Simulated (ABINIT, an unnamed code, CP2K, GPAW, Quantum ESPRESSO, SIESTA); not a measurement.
# Code comparison for GaAs (F-43m, 2 atoms in the cell)

Self-consistent single point.

```
CELL_PARAMETERS angstrom
      0.00000     2.93460     2.93460
      2.93460     0.00000     2.93460
      2.93460     2.93460     0.00000
ATOMIC_POSITIONS crystal
  Ga 0.00000 0.00000 0.00000
  As 0.25000 0.25000 0.25000
```

Shared settings, as the unnamed code writes them: kpoints.mp_grid.grid = 7 7 7; scf.occupations.method = gaussian; scf.occupations.width = 0.0147 Ry. Potentials and cutoffs stand in the table.

| code | model | pressure (GPa) | cutoff |
|---|---|---|---|
| CP2K | LDA (Pade form), GPW, DZVP-MOLOPT-SR-GTH basis, GTH-PADE potentials (GTH_POTENTIALS) | -6.95 | grid 600 Ry |
| SIESTA | LDA PW92, numerical atomic orbitals TZP, PseudoDojo LDA standard norm-conserving potentials (rewritten from UPF to PSML) | -6.18 | grid 300 Ry |
| GPAW | LDA (Perdew-Wang 92), GPAW PAW datasets LDA (gpaw-data 1.0.1) | -6.92 | 600 eV |
| Quantum ESPRESSO | LDA (PZ), GBRV 1.5 ultrasoft (LDA) pseudopotentials | -7.33 | 50 Ry |
| unnamed code | LDA (PW92), PAW files made with PBE | -7.42 | default |
| ABINIT | LDA (PW92), norm-conserving pseudopotentials (PseudoDojo nc-sr-04 LDA standard) | -7.56 | 80 Ry |

No clean gap comes from CP2K, SIESTA, GPAW, Quantum ESPRESSO, the unnamed code and ABINIT: levels at the Fermi energy touch, overlap or are partly filled at this smearing. The cell is stretched, as the negative pressures show, and stretching closes the small gap that LDA gives GaAs. At its equilibrium volume GaAs is a semiconductor.

The spread over the programs that give each value: pressure within 1.38 GPa.

CP2K and SIESTA use small atom-centred bases, whose incompleteness enters pressures, forces and empty levels differently from a plane-wave cutoff. The unnamed code's pressure is given at a fixed set of plane waves, as the other plane-wave codes print theirs. The same LDA comes in different parametrisations, which differ slightly. In the pressure, SIESTA (by 1.20) lies more than 1 GPa from the median of the plane-wave programs.

The starting cell comes from a database of computed structures (which also holds hypothetical and non-ambient phases and stackings), without a prior relaxation at this level. Its lattice was rescaled by a random factor within 2.5 % of one.

Left out of this page: Elk and FLEUR (not drawn, or without a comparable value).

Keys are those of the unnamed code.
